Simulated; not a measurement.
Start of a relaxation of zinc blende CdTe, (001) cell, strained to InSb +2.0% (held in plane at the lattice of InSb strained by +2 %):

```
CELL_PARAMETERS angstrom
      4.79040     0.00000     0.00000
      0.00000     4.79040     0.00000
      0.00000     0.00000     6.51502
ATOMIC_POSITIONS crystal
  Cd 0.00000 0.00000 0.00000
  Te 0.50000 0.00000 0.25000
  Cd 0.50000 0.50000 0.50000
  Te 0.00000 0.50000 0.75000
```

The numbers are results of PBE (plane waves to 420 eV, PAW), not measurements. Spin–orbit coupling is left out. Its k-point mesh 7×7×5, Fermi–Dirac width 0.01 eV.

Held fixed: cell quantities a, b, angles; free forces relaxed under 0.01 eV/Å.

Task: What does it relax into, and how much energy is released?

Result: The energy falls by 0.005 eV, and the end has space group I-4m2, which the start had and the run cannot lower.

```
CELL_PARAMETERS angstrom
      4.79040     0.00000     0.00000
      0.00000     4.79040     0.00000
      0.00000     0.00000     6.41242
ATOMIC_POSITIONS crystal
  Cd 0.00000 0.00000 0.00000
  Te 0.50000 0.00000 0.25000
  Cd 0.50000 0.50000 0.50000
  Te 0.00000 0.50000 0.75000
```
